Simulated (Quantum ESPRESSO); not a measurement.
## Input and output of a self-consistent single point for H₈PtO₆ (P1, 30 atoms in the cell) (Quantum ESPRESSO)

Method: PBEsol, GBRV 1.5 ultrasoft (PBESOL) pseudopotentials (plane waves; Quantum ESPRESSO 7.5).

Input:

```fortran
&CONTROL
  calculation = 'scf'
  prefix = 'H8PtO6'
  outdir = './tmp'
  pseudo_dir = './'
  tprnfor = .true.
  tstress = .true.
/
&SYSTEM
  ibrav = 0
  nat = 30
  ntyp = 3
  ecutwfc = 40
  ecutrho = 320
  occupations = 'fixed'
  nbnd = 68
/
&ELECTRONS
  conv_thr = 1.0d-10
/
ATOMIC_SPECIES
H      1.0080  h_pbesol_v1.4.uspp.F.UPF
Pt   195.0840  pt_pbesol_v1.4.uspp.F.UPF
O     15.9990  o_pbesol_v1.2.uspp.F.UPF
ATOMIC_POSITIONS {crystal}
H     0.9116000000    0.2798000000    0.2387900000
H     0.7435400000    0.9853700000    0.2730300000
H     0.8643300000    0.6101100000    0.8486200000
H     0.1546700000    0.4852200000    0.8252700000
H     0.2714700000    0.9259900000    0.7503400000
H     0.4668700000    0.4685400000    0.0031400000
H     0.2052200000    0.3971100000    0.1071300000
H     0.5775100000    0.8127200000    0.6303200000
H     0.5509600000    0.6956300000    0.4382800000
H     0.7582200000    0.6032600000    0.0962300000
H     0.3839100000    0.2140100000    0.5903000000
H     0.4256800000    0.2048000000    0.3749700000
H     0.1739400000    0.8463900000    0.2009500000
H     0.0363600000    0.9389400000    0.4829600000
H     0.9565400000    0.0260600000    0.9778900000
H     0.8563200000    0.1715100000    0.7044100000
Pt    0.9993800000    0.4959800000    0.5014300000
Pt    0.5068000000    0.0002500000    0.0000900000
O     0.9679200000    0.4319100000    0.2417100000
O     0.5676700000    0.0088800000    0.2597800000
O     0.0281100000    0.5916500000    0.7593800000
O     0.4232900000    0.9904100000    0.7396700000
O     0.3410600000    0.3591800000    0.0017900000
O     0.6437000000    0.6628100000    0.5450100000
O     0.6640900000    0.6506900000    0.9890100000
O     0.3547000000    0.3225300000    0.4803700000
O     0.1907500000    0.8819200000    0.0670800000
O     0.1255700000    0.7940700000    0.4125600000
O     0.8133300000    0.1303200000    0.9230300000
O     0.8886800000    0.1849700000    0.5692600000
K_POINTS {automatic}
4 4 2  1 1 1
CELL_PARAMETERS {angstrom}
   5.5969000000     0.0000000000     0.0000000000
   1.1121120000     5.5987250000     0.0000000000
   0.7451310000     0.1492480000     7.4520430000
```

Log, with long lists cut:

```
     G-vector sticks info
     --------------------
     sticks:   dense  smooth     PW     G-vecs:    dense   smooth      PW
     Sum        2847    1429    405               152319    53905    7999

     bravais-lattice index     =            0
     lattice parameter (alat)  =      10.5766  a.u.
     unit-cell volume          =    1575.8274 (a.u.)^3
     number of atoms/cell      =           30
     number of atomic types    =            3
     number of electrons       =       120.00
     number of Kohn-Sham states=           68
     kinetic-energy cutoff     =      40.0000  Ry
     charge density cutoff     =     320.0000  Ry
     scf convergence threshold =      1.0E-10
     mixing beta               =       0.7000
     number of iterations used =            8  plain     mixing
     Exchange-correlation= SLA  PW   PSX  PSC
                           (   1   4  10   8   0   0   0)

     crystal axes: (cart. coord. in units of alat)
               a(1) = (   1.000000   0.000000   0.000000 )
               a(2) = (   0.198701   1.000326   0.000000 )
               a(3) = (   0.133133   0.026666   1.331459 )

     reciprocal axes: (cart. coord. in units 2 pi/alat)
               b(1) = (  1.000000 -0.198637 -0.096012 )
               b(2) = (  0.000000  0.999674 -0.020021 )
               b(3) = (  0.000000  0.000000  0.751056 )

     ./h_pbesol_v1.4.uspp.F.UPF
     Pseudo is Ultrasoft, Zval =  1.0
     Using radial grid of  615 points,  2 beta functions with:
     Q(r) pseudized with  8 coefficients,  rinner =    0.700

     ./pt_pbesol_v1.4.uspp.F.UPF
     Pseudo is Ultrasoft + core correction, Zval = 16.0
     Using radial grid of  985 points,  6 beta functions with:
     Q(r) pseudized with  8 coefficients,  rinner =    1.300   1.300   1.300
                                                       1.300   1.300

     ./o_pbesol_v1.2.uspp.F.UPF
     Pseudo is Ultrasoft + core correction, Zval =  6.0
   [... lines left out ...]
        k(    5) = (   0.1250000  -0.3997073   0.1832704), wk =   0.1250000
        k(    6) = (   0.1250000  -0.3997073  -0.1922575), wk =   0.1250000
        k(    7) = (   0.1250000  -0.1497888   0.1782651), wk =   0.1250000
        k(    8) = (   0.1250000  -0.1497888  -0.1972628), wk =   0.1250000
        k(    9) = (   0.3750000   0.0504705   0.1492568), wk =   0.1250000
        k(   10) = (   0.3750000   0.0504705  -0.2262711), wk =   0.1250000
        k(   11) = (   0.3750000   0.3003890   0.1442515), wk =   0.1250000
        k(   12) = (   0.3750000   0.3003890  -0.2312764), wk =   0.1250000
        k(   13) = (   0.3750000  -0.4493665   0.1592675), wk =   0.1250000
        k(   14) = (   0.3750000  -0.4493665  -0.2162604), wk =   0.1250000
        k(   15) = (   0.3750000  -0.1994480   0.1542621), wk =   0.1250000
        k(   16) = (   0.3750000  -0.1994480  -0.2212658), wk =   0.1250000

     Dense  grid:   152319 G-vectors     FFT dimensions: (  64,  64,  81)

     Smooth grid:    53905 G-vectors     FFT dimensions: (  45,  45,  60)

     Initial potential from superposition of free atoms

     starting charge     118.9998, renormalised to     120.0000

     negative rho (up, down):  3.675E-01 0.000E+00
     Self-consistent Calculation

     iteration #  1     ecut=    40.00 Ry     beta= 0.70
     Davidson diagonalization with overlap
     ethr =  1.00E-02,  avg # of iterations =  2.6

     negative rho (up, down):  3.371E-01 0.000E+00

     total energy              =    -822.74756840 Ry
     estimated scf accuracy    <       6.99260685 Ry

     iteration #  2     ecut=    40.00 Ry     beta= 0.70
     Davidson diagonalization with overlap
     ethr =  5.83E-03,  avg # of iterations =  2.0

     negative rho (up, down):  3.528E-01 0.000E+00

     total energy              =    -822.61916718 Ry
     estimated scf accuracy    <      21.09500137 Ry

     iteration #  3     ecut=    40.00 Ry     beta= 0.70
     Davidson diagonalization with overlap
     ethr =  5.83E-03,  avg # of iterations =  2.0

     negative rho (up, down):  3.519E-01 0.000E+00

     total energy              =    -826.37752216 Ry
     estimated scf accuracy    <       1.39529693 Ry

   [... 11 blocks of this kind left out ...]

     iteration # 15     ecut=    40.00 Ry     beta= 0.70
     Davidson diagonalization with overlap
     ethr =  5.69E-12,  avg # of iterations =  2.0

     negative rho (up, down):  3.506E-01 0.000E+00

     total energy              =    -826.48341509 Ry
     estimated scf accuracy    <          9.5E-10 Ry

     iteration # 16     ecut=    40.00 Ry     beta= 0.70
     Davidson diagonalization with overlap
     ethr =  7.93E-13,  avg # of iterations =  2.0

     negative rho (up, down):  3.506E-01 0.000E+00
     End of self-consistent calculation

          k = 0.1250 0.1001 0.1733 (  6731 PWs)   bands (ev):

   -49.7211 -49.6753 -49.4960 -49.4476 -49.4323 -49.2737 -17.0693 -16.7826
   -16.4664 -16.2945 -15.5434 -15.3763 -15.1714 -15.0315 -14.4190 -14.0205
   -13.5719 -13.0497  -5.0641  -4.9324  -4.3618  -4.2817  -3.9134  -3.7884
    -3.6436  -3.5282  -3.0790  -2.8519  -2.6651  -2.4589  -2.3324  -2.1666
    -2.1028  -1.6709  -1.0339  -0.8340  -0.7347  -0.5722  -0.2720  -0.0413
     0.1382   0.2364   0.4227   0.6446   0.8662   1.0578   1.2103   1.4730
     1.8836   1.9698   2.0321   2.1298   2.3101   2.4188   2.5091   2.8933
     3.0675   3.1877   3.7558   4.0323   5.7017   6.2764   6.6741   6.9366
     8.0660   9.9126  11.1172  11.9942

          k = 0.1250 0.1001-0.2023 (  6732 PWs)   bands (ev):

   -49.7211 -49.6753 -49.4960 -49.4477 -49.4323 -49.2737 -17.0628 -16.7936
   -16.4678 -16.2898 -15.5209 -15.3995 -15.1869 -15.0136 -14.3676 -14.1447
   -13.4211 -13.1298  -5.0443  -4.9533  -4.3732  -4.2825  -3.8985  -3.7736
    -3.6697  -3.4990  -3.0595  -2.8281  -2.5834  -2.5223  -2.3530  -2.2152
    -2.0239  -1.8483  -1.0358  -0.8468  -0.7630  -0.6020  -0.2230   0.0111
     0.1564   0.2324   0.4813   0.8198   0.9689   1.0550   1.2030   1.3671
     1.7067   1.8428   2.0212   2.2255   2.3078   2.3867   2.4987   2.8927
     3.1068   3.1970   3.8817   3.9415   5.6947   6.2677   6.6714   6.9137
     8.1963   9.8825  11.0420  11.9109

   [... 14 blocks of this kind left out ...]

     highest occupied, lowest unoccupied level (ev):     4.0323    5.6947

!    total energy              =    -826.48341509 Ry
     estimated scf accuracy    <          9.5E-11 Ry

     The total energy is the sum of the following terms:
     one-electron contribution =    -418.08501200 Ry
     hartree contribution      =     262.72753684 Ry
     xc contribution           =    -210.34365893 Ry
     ewald contribution        =    -460.78228100 Ry

     convergence has been achieved in  16 iterations

     negative rho (up, down):  3.506E-01 0.000E+00

     Forces acting on atoms (cartesian axes, Ry/au):

     atom    1 type  1   force =    -0.00782077   -0.01719130    0.00204569
     atom    2 type  1   force =     0.01946814   -0.00422750   -0.00004762
     atom    3 type  1   force =    -0.00673955    0.00154507    0.00498861
     atom    4 type  1   force =     0.01324943   -0.01347864    0.00817231
     atom    5 type  1   force =    -0.01922471   -0.00414098    0.00353968
     atom    6 type  1   force =     0.01169742    0.00969310    0.00037029
   [... 19 lines left out ...]
     atom   26 type  3   force =    -0.01813406    0.02059804   -0.00130115
     atom   27 type  3   force =     0.01253815    0.00983845   -0.01829828
     atom   28 type  3   force =    -0.00322066   -0.02521679   -0.00432383
     atom   29 type  3   force =    -0.02591546    0.00384321   -0.00481169
     atom   30 type  3   force =     0.01017275    0.01140441   -0.01796610

     Total force =     0.115467     Total SCF correction =     0.000015

     negative rho (up, down):  3.506E-01 0.000E+00
          total   stress  (Ry/bohr**3)                   (kbar)     P=      -28.28
  -0.00017823   0.00000744   0.00001323          -26.22        1.09        1.95
   0.00000744  -0.00021514  -0.00000021            1.09      -31.65       -0.03
   0.00001323  -0.00000021  -0.00018338            1.95       -0.03      -26.98

   JOB DONE.
```

The run converged in 16 iterations.

The starting cell comes from a database of computed structures (which also holds hypothetical and non-ambient phases and stackings), without a prior relaxation at this level. Spin-orbit coupling is off. The shifted mesh does not hold Γ, so a gap read on it misses any band edge there.

Cost on one core of a shared machine: roughly 7 min.
